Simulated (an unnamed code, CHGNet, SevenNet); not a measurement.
# Ca2ZnN2 (I4/mmm, No. 139): properties by level of theory

| level (code) | equilibrium lattice constant a (Å) | lattice parameter c (Å) |
|---|---|---|
| CHGNet 0.3.0 (CHGNet) | 3.587 | 12.792 |
| SevenNet-0 (SevenNet) | 3.607 | 12.581 |
| LDA (unnamed code) | 3.500 | 12.293 |
| r²SCAN-D4 (unnamed code) | 3.558 | 12.480 |

The unnamed code's density-functional and Hartree–Fock values are scalar-relativistic unless marked +SOC, with PAW data made under PBE.

Computed values are for the static lattice.

The unnamed code is a first-principles code.
